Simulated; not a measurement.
Take PbTe in the rock salt structure (space group Fm-3m, No. 225; a = 6.569 Å) as the base.

Level of theory: PBE, without spin-orbit coupling.

One change was made to it. Results:

```json
[
 {"quantity": "band gap", "base": "0.83 eV", "after": "0.23 eV"},
 {"quantity": "electron mass", "base": "0.31 mₑ along k, 0.11 mₑ across (at L)", "after": "0.12 mₑ along k, 0.097 mₑ across (at L)"},
 {"quantity": "volume per atom", "base": "35.44 Å³", "after": "28.12 Å³"}
]
```

### Question
Which of these changes matches the shifts?
A. pressure 15 GPa
B. pressure −2 GPa
C. pressure 4.5 GPa
D. pressure 0.9 GPa
E. pressure −1 GPa

### Answer
A, pressure 15 GPa. For comparison, the band gap in the other runs: pressure 0.9 GPa gives 0.79 eV; pressure −2 GPa gives 0.92 eV; pressure 4.5 GPa gives 0.63 eV; pressure −1 GPa gives 0.88 eV.

Leaving out spin-orbit coupling makes the gap of PbTe much too large, so the gaps here are not measurable values. Their steady fall holds only at this level: with the coupling, the small gap at L closes under compression and then reopens with the band edges swapped. Load acts through the strain it causes; cell and atoms are relaxed under it. Effective masses come from finite differences of ±0.01 Å⁻¹. Along k means along the line from Γ to the band edge. Stability against distortions was not tested. Competing high-pressure phases were not computed; real PbTe leaves the rock salt structure well below 15 GPa, so that cell is hypothetical.
